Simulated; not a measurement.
Subject: the energy of one form of O over another. The value is E(A) − E(B), in meV per atom.

A: O (C2/m), 8 atoms in the cell; this is a cell whose start was taken from, or built on, an entry of a structure database, and that this text hasn't matched to a measured one, k-point mesh 8×8×8 on the run's own vectors.
```yaml
crystal:
  lattice:
    - [-1.91999, 0.00000, 3.97660]
    - [-4.39702, 3.13057, 0.00347]
    - [-4.39702, -3.13057, 0.00347]
  atoms:
    - { symbol: O, position: [0.15242, 0.72975, 0.21326] }
    - { symbol: O, position: [0.84758, 0.27025, 0.78674] }
    - { symbol: O, position: [0.84758, 0.78674, 0.27025] }
    - { symbol: O, position: [0.15242, 0.21326, 0.72975] }
    - { symbol: O, position: [0.17967, 0.79366, 0.79366] }
    - { symbol: O, position: [0.82033, 0.20634, 0.20634] }
    - { symbol: O, position: [0.87470, 0.85059, 0.85059] }
    - { symbol: O, position: [0.12530, 0.14941, 0.14941] }
```

B: O (C2/m), 2 atoms in the cell; this is a cell whose start was taken from, or built on, an entry of a structure database, and that this text hasn't matched to a measured one; metallic (partly filled levels) with PBE, k-point mesh 14×14×14 on the run's own vectors.
```xyz
2
Lattice="-2.1704 -1.2543 -0.0223 2.1704 -1.2543 0.0223 0.3763 1.2543 4.1512" Properties=species:S:1:pos:R:3 pbc="T T T"
O     -0.0063     0.0000     0.6064
O      0.3826    -1.2543     3.5448
```

All numbers come from an electronic-structure code, plane waves with PAW, the program's default PAW set, cutoff 420 eV, 500 eV for r2SCAN. The structures are at rest with PBE+D3(BJ); other levels are single points on them. Both forms are crystals of O₂ molecules, relaxed and computed without spin polarisation; no magnetic order was tried. O₂ has a triplet ground state and solid oxygen at low pressure is a magnetic insulator, so B's metallic state is that of the spin-restricted calculation. Neutral cells; Fermi-Dirac smearing of at most 0.05 eV in the solids, energies taken to zero width. The lattices are those relaxed with PBE+D3(BJ), so at other levels the solids can be strained, which adds to the spread. A dispersion term (D3(BJ), or D4 for r2SCAN) was computed beside these levels and is taken off wherever the name lacks it. The PAW files were made for PBE and serve at the other functionals too. Space groups of crystals are read within 0.01 Å. Nuclei at rest; no vibrational terms. The structures are the rest points that the relaxations reached, not proven lowest. No phonons were computed, so the higher form may be unstable once its symmetry is let go.

Question: Estimate the value that r2SCAN+D4 returns for this input.

Answer: -89 meV/atom for A less B, so O (C2/m) (A) lies lower when both are held non-magnetic. This does not give their order once spin polarisation is allowed.

Question: List the value at the remaining levels and say how far they part.

Answer: 
```
Method      value (meV/atom)  less r2SCAN+D4
----------  ----------------  --------------
PBE                     -121             -32
PBE+D3(BJ)              -107             -18
r2SCAN                   -95              -6
```

The levels shown span 32 meV/atom, from PBE (-121) to r2SCAN+D4 (-89).
